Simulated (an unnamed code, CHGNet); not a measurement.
For CaC6 (R-3m, No. 166), the machine-learned potential CHGNet 0.3.0 (trained on PBE and PBE+U data) gives:

| Quantity | Value |
|---|---|
| lattice constant a | 4.323 Å |
| lattice parameter c | 14.595 Å |
| enthalpy of formation | -0.126 eV/atom |

### Question
What does HSE06 (PAW; the unnamed code) give for the same quantities?

### Answer

- lattice constant a: 4.314 Å (shrinks by 0.2 %)
- lattice parameter c: 13.472 Å (decreases by 7.7 %)
- formation enthalpy: -0.019 eV/atom (moves by +0.107 eV/atom)

Changes are worked out from the printed values.

Unless a cell is named, each level is at its own relaxed cell (CHGNet 0.3.0 11.25, HSE06 10.34 Å³/atom).

Caveats: the energies of CHGNet 0.3.0 hold corrections fitted to measured formation enthalpies (CHGNet 0.3.0); the relaxation could not lower the start's symmetry, so the cell can be a saddle point above a distorted one (CHGNet 0.3.0, HSE06). The unnamed code's density-functional and Hartree–Fock values are scalar-relativistic unless marked +SOC, with PAW data made under PBE.
